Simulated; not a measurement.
Adsorption energy and surface dipole of F on the (111) surface of silicon (2x2 Si adatom at T4; a constructed slab, bottom: 4 F on 4 bottom sites), one in a cell of 52 Å², started at the site 'bridge Si-Si (span 4.5 Å)', worked from the runs' numbers; total energies count from the potentials' own zero.

These are RPBE, at the PBE geometry (plane waves to 420 eV, PAW) values and carry that method's errors.

Slab: 38 atoms, 13.0 Å thick at the start with caps and adatoms under the adsorbate (thin: gaps and levels are the slab's own); k 3x3x1, smearing 0.01 eV, dipole-corrected; single point; on the structure that PBE left under its start's symmetry; spin-polarised, ending with about 1.0 μB a cell; orders that need a larger cell were not tried, no spin-orbit, no U, no dispersion correction. At the end the F has left the bridge and sits on top of the Si adatom, bonded to it alone (1.62 Å). In PBE this state lies 0.09 eV over the lowest of the starts that converged ('top Si #2').

```json
[
 {"quantity": "slab with the adsorbate", "value": "-25136.674 eV"},
 {"quantity": "clean slab, same cell and mesh", "value": "-24324.639 eV"},
 {"quantity": "reference, ½ F2(g)", "value": "-807.793 eV"},
 {"quantity": "area of the cell", "value": "51.82 Å²"},
 {"quantity": "change of the step from the bottom to the top vacuum level", "value": "0.345 eV"}
]
```

Q: What is the adsorption energy against this reference?

A: E(slab + adsorbate) − E(slab) − E(reference) = -4.24 eV, so in this state the adsorbate is more stable than in the reference, at a coverage of 1.93 a nm².

Q: What dipole does adsorption add to the slab along the outward normal (Helmholtz relation, ε₀ = 0.005526 e/(V·Å))?

A: p = −ε₀·A·ΔV = -0.099 e·Å = -0.47 D; its negative end points to the vacuum, which raises the vacuum level.
